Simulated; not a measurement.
## Se, response to strain

Consider Se (space group P3_121, No. 152; a = 4.5345 Å, c = 5.0415 Å; made of chains). Axes: x lies along a and z along c of the hexagonal cell.

Strains are applied to the cell and any free atomic positions relax; under biaxial strain the out-of-plane vector relaxes too; under stress the whole cell relaxes.

Level of theory: DFT with PBE, PAW potentials and a 420 eV plane-wave cutoff, spin-orbit coupling left out.

```tsv
change	volume per atom	band gap	smallest direct gap
base	29.92 Å³	1.04 eV	1.24 eV
biaxial strain −3.23 %, plane normal [001], relaxed out of plane	28.29 Å³	0.86 eV	1.02 eV
uniaxial strain ε_yy = −1.76 %	29.40 Å³	1.01 eV	1.20 eV
uniaxial stress, 3 GPa compression along x	29.24 Å³	0.97 eV	1.24 eV
uniaxial stress, 2 GPa tension along z	28.86 Å³	0.62 eV	0.73 eV
```

Stability under load was not tested beyond the relaxation. No dispersion term is included, though the crystal is made of layers, chains or molecules, so its spacings can come out too wide. Under uniaxial stress, 3 GPa compression along x the cell changed shape so far that it is another structure.
